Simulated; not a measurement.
Surface: C(100) 2x1 dimer surface, 2 rows of 3 dimers, 6 layers, bottom layer H-capped and fixed; cell 10.1 x 7.5 Å; about 4 Å thick over the host's atoms, 24 atoms held. All values below come from PBE-D3(BJ) (plane waves to 420 eV, PAW). Sampling: 1x2x1 k points. The slab states were run without spin polarisation. Results hold for this slab, coverage and mesh. Energies are static: no zero-point or thermal part. Each state was relaxed from one prepared geometry.

One F2 a cell is brought to C(100)-2x1. Relaxed result near the molecule:

| atom | x (Å) | y (Å) | z (Å) |
|---|---|---|---|
| C(42) | 6.223 | 0.638 | 6.267 |
| C(43) | 7.610 | 0.638 | 6.267 |
| C(44) | 5.733 | 1.899 | 5.569 |
| C(45) | 8.100 | 1.899 | 5.569 |
| C(56) | 6.085 | 3.144 | 6.380 |
| C(57) | 7.748 | 3.144 | 6.380 |
| C(58) | 5.733 | 4.389 | 5.569 |
| C(59) | 8.100 | 4.389 | 5.569 |
| C(70) | 6.223 | 5.650 | 6.267 |
| C(71) | 7.610 | 5.650 | 6.267 |
| F(a0) | 5.563 | 3.144 | 7.647 |
| F(a1) | 8.270 | 3.144 | 7.647 |

**Question.** What is the energy change on arrival against the free F2 and the slab before, and how much of it is dispersion?

**Answer.** -7.72 eV (negative: bound); the D3 term gives -0.16 eV of it. Bonds to the surface: C(56)-F(a0) 1.37 Å, C(57)-F(a1) 1.37 Å. A bond of the molecule or of the site has already stretched, broken or formed on arrival.
